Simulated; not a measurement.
# MgTe: tensor shear ε_xz = +0.33 %

Take MgTe in the wurtzite structure (space group P6_3mc, No. 186; a = 4.561 Å, c = 7.412 Å) as the base. Axes: x lies along a and z along c of the hexagonal cell.

Perturbation: a pure shear with ε_xz = ε_zx = 0.0033, atoms relaxed at fixed cell.

All numbers come from DFT with PBEsol, PAW potentials and a 420 eV plane-wave cutoff, no spin-orbit coupling. k-mesh 8×8×5 (Γ-centred); smearing 0.05 eV (Fermi–Dirac).

```csv
quantity,base,changed,shift
volume per atom,33.39 Å³,33.39 Å³,0.00 Å³
space group,P6_3mc (No. 186),Cc (No. 9),–
shortest interatomic distance,2.787 Å,2.786 Å,-0.001 Å
energy relative to the base (free energy F),0 meV/atom,0.0 meV/atom,0.0 meV/atom
"pressure (mean of the normal stresses, compression positive)",-0.01 GPa,-0.01 GPa,0.00 GPa
band gap,2.39 eV,2.38 eV,-0.01 eV
gap character,direct at Γ,direct at Γ,–
electron mass,"0.15 mₑ along c, 0.17 mₑ across (at Γ)","0.15 mₑ along z, 0.17 mₑ across (at Γ)",–
"valence-band top at Γ (three highest levels, from the VBM)","0.00, -0.02, -0.02 eV","0.00, -0.03, -0.03 eV",–
"stress (xx, yy, zz, yz, xz, xy; compression positive)",–,"(-0.01, -0.01, -0.01, 0.00, -0.06, 0.00) GPa",–
```

Final structure:

```
CELL_PARAMETERS angstrom
      4.56143     0.00000     0.01505
     -2.28071     3.95031    -0.00753
      0.02446     0.00000     7.41192
ATOMIC_POSITIONS crystal
  Mg 0.33278 0.66665 0.99959
  Mg 0.66613 0.33335 0.49959
  Te 0.33389 0.66669 0.37641
  Te 0.66720 0.33331 0.87641
```

Cost of the whole job for the changed cell (relaxation, final SCF and bands): roughly 2.9 core-minutes.

With Te present, leaving out spin-orbit coupling can change the band edges. The cells carry an imposed strain or load. Effective masses come from finite differences of ±0.01 Å⁻¹. No phonon test of stability was made. Labels are those of the standard path for the cell's own space group.
